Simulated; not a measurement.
Ir vacancy in fcc Ir with an O atom inside it, off centre. These are PBE, PAW (plane waves to 420 eV) values and carry that method's errors.

Input:

Input:
```yaml
crystal:
  lattice:
    - [7.74196598, 0.0, 0.0]
    - [0.0, 7.74196598, 0.0]
    - [0.0, 0.0, 7.74196598]
  atoms:
    - { symbol: Ir, position: [-0.0001990963, 0.2530708373, 0.2530708373] }
    - { symbol: Ir, position: [0.2530571973, 0.0, 0.2505867349] }
    - { symbol: Ir, position: [0.2530571973, 0.2505867349, 0.0] }
    - { symbol: Ir, position: [-0.0008168856, 0.0, 0.5] }
    - { symbol: Ir, position: [-0.0001990963, 0.2530708373, 0.7469291627] }
    - { symbol: Ir, position: [0.2530571973, 0.0, 0.7494132651] }
    - { symbol: Ir, position: [0.252121149, 0.249742201, 0.5] }
    - { symbol: Ir, position: [-0.0008168856, 0.5, 0.0] }
    - { symbol: Ir, position: [-0.0001990963, 0.7469291627, 0.2530708373] }
    - { symbol: Ir, position: [0.252121149, 0.5, 0.249742201] }
    - { symbol: Ir, position: [0.2530571973, 0.7494132651, 0.0] }
    - { symbol: Ir, position: [0.0027732327, 0.5, 0.5] }
    - { symbol: Ir, position: [-0.0001990963, 0.7469291627, 0.7469291627] }
    - { symbol: Ir, position: [0.252121149, 0.5, 0.750257799] }
    - { symbol: Ir, position: [0.252121149, 0.750257799, 0.5] }
    - { symbol: Ir, position: [0.5096812291, 0.0, 0.0] }
    - { symbol: Ir, position: [0.504382575, 0.2505789761, 0.2505789761] }
    - { symbol: Ir, position: [0.7549987142, 0.0, 0.24799885] }
    - { symbol: Ir, position: [0.7549987142, 0.24799885, 0.0] }
    - { symbol: Ir, position: [0.4978745421, 0.0, 0.5] }
    - { symbol: Ir, position: [0.504382575, 0.2505789761, 0.7494210239] }
    - { symbol: Ir, position: [0.7549987142, 0.0, 0.75200115] }
    - { symbol: Ir, position: [0.7513834422, 0.2490668198, 0.5] }
    - { symbol: Ir, position: [0.4978745421, 0.5, 0.0] }
    - { symbol: Ir, position: [0.504382575, 0.7494210239, 0.2505789761] }
    - { symbol: Ir, position: [0.7513834422, 0.5, 0.2490668198] }
    - { symbol: Ir, position: [0.7549987142, 0.75200115, 0.0] }
    - { symbol: Ir, position: [0.5028573892, 0.5, 0.5] }
    - { symbol: Ir, position: [0.504382575, 0.7494210239, 0.7494210239] }
    - { symbol: Ir, position: [0.7513834422, 0.5, 0.7509331802] }
    - { symbol: Ir, position: [0.7513834422, 0.7509331802, 0.5] }
    - { symbol: O, position: [0.1150969109, 0.0, 0.0] }
  host:
    repeats: [2, 2, 2]
    atoms:
      - { symbol: Ir, position: [0.0, 0.0, 0.0] }
      - { symbol: Ir, position: [0.0, 0.5, 0.5] }
      - { symbol: Ir, position: [0.5, 0.0, 0.5] }
      - { symbol: Ir, position: [0.5, 0.5, 0.0] }
basis:
  ecutwfc: 420
  ecutrho_ratio: 4
  xc_grid: 2
kpoints:
  mp_grid: { grid: [6, 6, 6], shift: [0.5, 0.5, 0.5] }
hamiltonian:
  xc: pbe
  dispersion: none
  pseudopotentials: { kind: paw }
scf:
  n_extra_bands: 63
  occupations: { method: fermi_dirac, width: 0.05 }
checkpoint:
  read: qp0m0.run
  write: qp0m0.mesh.run
  write_every: 1000
  write_wavefunctions: false
output:
  forces: true
  eigenvalues: true
  eigenstates:
    kpoints:
      - [0.0, 0.0, 0.0]
    e_range: [-1.0, 1.0]
    localisation: true
```

Log, shortened and rounded:

```
WARN dft: RAYON_NUM_THREADS=8 ignored (pool sized by the plan → 8); use --threads N
Pseudopotentials: kind: paw
Pseudopotential: Ir, paw, valence charge 17
Pseudopotential: O, paw, valence charge 6
Functional definition: PBE
Crystal: 32 atoms, lattice volume = 464.038 Å³
Basis set: ecut = 420 eV, 9045 PW (Γ), exchange–correlation on 108×108×108 points (8 copies of the dense FFT grid, shifted against one another)
Bands: 330, of which v1, the nominal top of the filled ones, is band 267 counted from 1 (266 counted from 0)
Symmetry: 8 space group operations
Space group: P4mm (ITA 99), of the structure as read, at distance tolerance 7.7e-5 Å
k-points: 18 of 216 (time reversal used)
Initial density: read from a saved state, or passed on in memory by an earlier SCF of this step, an earlier step, the calling program or the single point that …
Stability of the state it starts from, as read at its close in the unpolarized treatment …
Initial wavefunctions: pseudopotential atomic-orbital guess
Eigensolver: davidson
Functional: x = pbe(κ = 0.804, μ = 0.219515), c = pbe(β = 0.066725)
iter 1 solved again at ethr=7.99e-8 eV; its pass at ethr=3.10e-3 eV (dr2=4.26e-4 eV) is discarded
SCF iter   1: F=—  HF=-370557.128403 eV  |F-HF|=—  |Δ(HF+E_count)|=         —  Δρ=9.92e-7  dr2=7.51e-9  ethr=7.99e-8  ⟨swp⟩=4.0  Hψ=36389  notcnv=0
all-band conjugate gradients solve this SCF's bands
preconditioner: auto → Kerker (q_TF=auto, 2.792 Å⁻¹)
SCF iter   2: F=—  HF=-370557.130231 eV  |F-HF|=—  |Δ(HF+E_count)|=   1.83e-3  Δρ=6.91e-7  dr2=7.01e-9  ethr=1.41e-12  ⟨swp⟩=3.6  Hψ=26476  notcnv=0
SCF iter   3: F=-370557.130231 eV  HF=-370557.130231 eV  |F-HF|=2.27e-9  |Δ(HF+E_count)|=  2.91e-10  Δρ=4.52e-7  dr2=3.59e-9  ethr=1.32e-12  ⟨swp⟩=1.0  Hψ=11952  notcnv=0
SCF 1 converged in 3 iterations: F = -370557.130231 eV  dr2 = 3.59e-9
NSCF: frozen V_eff on 1 k-points
SCF converged after 3 iterations
Free energy (F): -370557.130231 eV
Harris-Foulkes:  -370557.130231 eV  (|F-HF|=2.27e-9)
Internal energy: -370556.855655 eV  (E = F + TS)
E sigma→0 (E₀):  -370556.992943 eV
Entropy (-TS):   -0.274576 eV (-8.581 meV/atom)
Fermi energy:    24.257095 eV
--- Per-component energies (eV) ---
  E_band       = -3202.545481
  E_kinetic    = 19460.471301
  E_local      = -35703.359992  (includes V_loc(G=0)·N_el)
  E_nonlocal   = 2298.910411
  E_hartree    = 13672.411962
  E_xc         = -8371.150798
  E_vxc        = -9384.211523  (∫ρ·V_xc dr)
  E_paw        = -286080.044031  (= ΣΔE_a)
  E_vpaw       = -7219.180014  (= ΣTr[D̂ρ^β])
  E_aug_tail   = 0.003986  (compensation charges beyond the density's cutoff)
  E_ewald      = -75834.098493
  E_smearing   = -0.274576  (= −TS)
  E_closure    = 0.000000  (closes the sum)
  Σ components = -370557.130231   (vs F -370557.130231, Δ=0.00e0)
  [band-id]    e_kinetic+e_local+e_nonlocal+2·e_hartree+e_vxc+e_vpaw+e_augmentation_tail = -3202.541908   (vs E_band -3202.545481, Δ=3.57e-3)
--- Forces (eV/Å), atoms counted from 1 ---
  atom   1  Ir     0.00095235    -0.00132563    -0.00132563
  atom   2  Ir     0.00236777     0.00000000     0.00895352
  atom   3  Ir     0.00236777     0.00895352     0.00000000
  atom   4  Ir    -0.00142172    -0.00000000     0.00000000
  atom   5  Ir     0.00095235    -0.00132563     0.00132563
  atom   6  Ir     0.00236777     0.00000000    -0.00895352
  atom   7  Ir     0.00014614     0.00270494    -0.00000000
  atom   8  Ir    -0.00142172     0.00000000     0.00000000
  atom   9  Ir     0.00095235     0.00132563    -0.00132563
  atom  10  Ir     0.00014614    -0.00000000     0.00270494
  atom  11  Ir     0.00236777    -0.00895352     0.00000000
  atom  12  Ir    -0.00137465    -0.00000000     0.00000000
  atom  13  Ir     0.00095235     0.00132563     0.00132563
  atom  14  Ir     0.00014614    -0.00000000    -0.00270494
  atom  15  Ir     0.00014614    -0.00270494     0.00000000
  atom  16  Ir    -0.01273544     0.00000000     0.00000000
  atom  17  Ir     0.00522846     0.00379720     0.00379720
  atom  18  Ir    -0.00295054    -0.00000000     0.00426707
  atom  19  Ir    -0.00295054     0.00426707     0.00000000
  atom  20  Ir    -0.00770636    -0.00000000     0.00000000
  atom  21  Ir     0.00522846     0.00379720    -0.00379720
  atom  22  Ir    -0.00295054    -0.00000000    -0.00426707
  atom  23  Ir     0.00207164     0.00260041     0.00000000
  atom  24  Ir    -0.00770636     0.00000000     0.00000000
  atom  25  Ir     0.00522846    -0.00379720     0.00379720
  atom  26  Ir     0.00207164     0.00000000     0.00260041
  atom  27  Ir    -0.00295054    -0.00426707     0.00000000
  atom  28  Ir     0.00015235    -0.00000000     0.00000000
  atom  29  Ir     0.00522846    -0.00379720    -0.00379720
  atom  30  Ir     0.00207164     0.00000000    -0.00260041
  atom  31  Ir     0.00207164    -0.00260041     0.00000000
  atom  32  O      0.00092115     0.00000000     0.00000000
  max |Σ_I F_I| component: 2.95e-5 eV/Å
--- Band table (eV; the first three rows and the last of 18) ---
  k-point 0: bands = [bands 256 to 277 of 330] ["23.1922", "23.2335", "23.2505", "23.2710", "23.3260", "23.3334", "23.4015", "23.6858", "23.7256", "23.8123", "23.8730", "23.9722", "24.1511", "24.1588", "24.2511", "24.5473", "24.6623", "24.7579", "24.8536", "24.8916", "25.0031", "25.0852"]
  k-point 1: bands = [bands 256 to 277 of 330] ["23.3686", "23.4410", "23.5553", "23.5916", "23.6264", "23.6785", "23.6946", "23.7227", "23.7722", "23.7938", "23.8616", "23.9669", "24.0447", "24.2039", "24.2801", "24.3661", "24.4802", "24.5534", "24.6246", "24.7135", "24.7972", "24.8489"]
  k-point 2: bands = [bands 256 to 277 of 330] ["23.4761", "23.5923", "23.6875", "23.7329", "23.8201", "23.9108", "24.0472", "24.1078", "24.1660", "24.1975", "24.2452", "24.2699", "24.2930", "24.3189", "24.3693", "24.3870", "24.4244", "24.4744", "24.5463", "24.6266", "24.6662", "24.7186"]
  k-point 17: bands = [bands 256 to 277 of 330] ["23.1580", "23.2060", "23.3166", "23.4474", "23.4732", "23.5376", "23.5380", "23.7131", "23.7313", "23.7726", "23.8326", "24.0466", "24.4317", "24.7091", "25.0386", "25.0766", "25.1344", "25.1447", "25.1779", "25.1866", "25.1908", "25.2096"]
```
